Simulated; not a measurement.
Abridged output:

```
Relaxation: its limit of steps is 50 (relax.max_steps)
Pseudopotential: Mg, paw, valence charge 10
Pseudopotential: Ge, paw, valence charge 14
Crystal: 3 atoms, lattice volume = 62.092 Å³
Basis set: ecut = 420 eV, 1235 PW (Γ), exchange–correlation on 60×60×64 points (8 copies of the dense FFT grid, shifted against one another)
Bands: 21, of which v1, the nominal top of the filled ones, is band 17 counted from 1 (16 counted from 0)
Symmetry: 8 space group operations
k-points: 343 of 2197
Functional: x = slater, c = lda
SCF iter   1: F=—  HF=-8019.866996 eV  |F-HF|=—  |Δ(HF+E_count)|=         —  Δρ=7.41e-3  dr2=2.72e-2  ethr=1.77e-3  ⟨swp⟩=6.0  Hψ=31701  notcnv=0
SCF iter   2: F=—  HF=-8019.856441 eV  |F-HF|=—  |Δ(HF+E_count)|=   1.06e-2  Δρ=4.15e-3  dr2=1.19e-2  ethr=7.99e-5  ⟨swp⟩=2.8  Hψ=15769  notcnv=0
SCF 1 converged in 10 iterations: F = -8019.853384 eV  dr2 = 2.23e-11
relax step   1: F+E_penalty+E_count = -8019.85338357 eV  Δ(F+E_penalty+E_count) = +0.000e0 eV  max|allowed force component| = 6.161e-2 eV/Å  Δτ_max = 0.0000 Å  (10 SCF iters, accepted)
Crystal: 3 atoms, lattice volume = 62.092 Å³
SCF iter   1: F=—  HF=-8019.853924 eV  |F-HF|=—  |Δ(HF+E_count)|=         —  Δρ=6.42e-4  dr2=2.39e-4  ethr=6.66e-7  ⟨swp⟩=3.0  Hψ=26666  notcnv=0
SCF iter   2: F=—  HF=-8019.853882 eV  |F-HF|=—  |Δ(HF+E_count)|=   4.21e-5  Δρ=3.91e-4  dr2=1.02e-4  ethr=6.66e-7  ⟨swp⟩=1.0  Hψ=7203  notcnv=0
SCF 2 converged in 7 iterations: F = -8019.853849 eV  dr2 = 2.32e-10
relax step   2: F+E_penalty+E_count = -8019.85384881 eV  Δ(F+E_penalty+E_count) = -4.652e-4 eV  max|allowed force component| = 3.182e-2 eV/Å  Δτ_max = 0.0156 Å  (7 SCF iters, accepted)
Crystal: 3 atoms, lattice volume = 62.092 Å³
SCF iter   1: F=—  HF=-8019.854027 eV  |F-HF|=—  |Δ(HF+E_count)|=         —  Δρ=2.20e-4  dr2=2.81e-5  ethr=8.17e-7  ⟨swp⟩=3.1  Hψ=22172  notcnv=0
SCF iter   2: F=—  HF=-8019.854022 eV  |F-HF|=—  |Δ(HF+E_count)|=   5.08e-6  Δρ=1.33e-4  dr2=1.17e-5  ethr=8.27e-8  ⟨swp⟩=1.0  Hψ=9947  notcnv=0
SCF 3 converged in 7 iterations: F = -8019.854018 eV  dr2 = 3.34e-11
relax step   3: F+E_penalty+E_count = -8019.85401808 eV  Δ(F+E_penalty+E_count) = -1.693e-4 eV  max|allowed force component| = 3.734e-5 eV/Å  Δτ_max = 0.0053 Å  (7 SCF iters, accepted)
SCF converged after 7 iterations
Free energy (F): -8019.854018 eV
Internal energy: -8019.853103 eV  (E = F + TS)
E sigma→0 (E₀):  -8019.853560 eV
Entropy (-TS):   -0.000915 eV (-0.305 meV/atom)
Fermi energy:    7.198265 eV
--- Forces (eV/Å), atoms counted from 1 ---
  atom   1  Mg    -0.00000000    -0.00000000    -0.00003734
  atom   2  Mg     0.00000000     0.00000000     0.00003734
  atom   3  Ge    -0.00000000     0.00000000     0.00000000
--- Stress (GPa, compression-positive) ---
        0.067468      -1.566337      -0.000000
       -1.566337       0.067468       0.000000
       -0.000000       0.000000       0.039174
  P = ⅓ Tr σ = 0.0580 GPa (0.580 kbar)
--- Relaxed structure (3 steps of the walk, 3 accepted, 0 SCFs on fresh bases) ---
  atoms:
    - { symbol: Mg, position: [0.24836254491011606, 0.24836254491011606, 0.2516374550898839] }
    - { symbol: Mg, position: [0.7516374550898839, 0.7516374550898839, 0.7483625449101159] }
    - { symbol: Ge, position: [9.198153905458702e-20, 9.198153905458702e-20, -9.198153905458699e-20] }
```

What was computed, and what are the main results?

Mg2Ge, 3 atoms in the cell, with LDA, no spin-orbit coupling. The last SCF converged to F = -8019.854018 eV, or -2673.2847 eV per atom, at a pressure of 0.06 GPa. The total energy compares only with runs of the same code, potentials and settings.

The cells carry an imposed strain or load. Stability against distortions was not tested. The final runs are not spin-polarised. The cell was made from Mg2Ge in the anti-fluorite structure (space group Fm-3m, No. 225) by this change: tensor shear ε_xy = +1.71 %.

Keys are those of the program.
